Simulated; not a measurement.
```
CELL_PARAMETERS angstrom
      3.09198     0.00000     0.00000
     -1.54599     2.67773     0.00000
      0.00000     0.00000     5.07409
ATOMIC_POSITIONS crystal
  Si 0.00000 0.00000 0.99958
  C  0.00000 0.00000 0.37542
  Si 0.66667 0.33333 0.49958
  C  0.66667 0.33333 0.87542
```

Levels used, each named beside its values: PBE (plane waves to 420 eV, PAW); HSE06 (plane waves to 420 eV, PAW). Geometries and values that name no level are of the first. No spin–orbit coupling; PBE gaps are too small against experiment. Its k-point mesh 9×9×5, Fermi–Dirac width 0.01 eV. HSE06 ran on meshes of its own (6×6×3); its edges and gaps are taken over the mesh and over extra points off it, mostly where PBE has its edges.

Task: Which polytype is this, and how does it compare with the cubic form?

Result: SiC 2H (hh), stacking AC, hexagonality 100 %, space group P6_3mc (a stacking that need not occur in nature); +2.9 meV/atom against 3C, layer spacing over a = 0.8205 (ideal 0.8165), PBE gap 2.31 eV, HSE06 gap 3.19 eV.
